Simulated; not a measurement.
AuAl2: stress against strain

AuAl2 (fluorite, Fm-3m, 18.555 Å³/atom at rest, cube axes along x, y and z) under a strain ε along a cube axis (axis z), the other axes held. PBE in a plane-wave DFT program (PAW, default set), 420 eV, 17×17×17 Γ-centred mesh, Fermi-Dirac smearing 0.10 eV; ions are relaxed within the symmetry of each cell. Stress is positive for a compressed cell.

Here s stands for strain and y for stress zz.

```
strain (%)  stress zz (GPa)
----------  ---------------
-3.00                     ?
-1.50                  2.20
-1.00                  1.44
-0.50                  0.71
0.00                   0.00
0.50                  -0.69
1.00                  -1.35
1.50                  -1.99
```

Taking a straight line for y over the 7 complete rows: Means: s 0, y 0.046. About the means, the sum of products is -9.7750 and the sum of squares of s is 7.0000; the slope is their ratio. Least squares gives y = 0.046 - 1.3964·s. Residuals (row less fit): 0.059, -0.002, -0.034, -0.046, -0.038, 0.000, 0.059; standard error 0.048 (degrees of freedom: 5). The slope gives the elastic constant C11 = 140 ± 1.8 GPa.

Problem. Predict the withheld y at s = -3.00 from the fit, and compare with the calculation.

Solution. y = 0.046 - 1.3964 × (-3.0) = 4.235 GPa. The calculation gives 4.62 GPa, 0.385 GPa above the prediction (5.8 % of the range of y in the table). The row lies outside the fitted rows, so this is an extrapolation. From the scatter of the fitted rows alone, a prediction at this place has a standard error of 0.075 GPa, so the miss is 5.1 times that.

One order more, fitted to all 13 runs of the series, follows each within 0.01, so the miss is the next term of a smooth law. In a metal these values are sensitive to mesh and smearing; energies are taken to zero smearing, stresses follow the free energy. Rows are the converged runs of the series near zero and its far end; series whose fitted rows scatter by over a few per cent of the range, as at a crossing or softening among them, aren't shown in this form. Most that stay on the fit to the last digits aren't either.
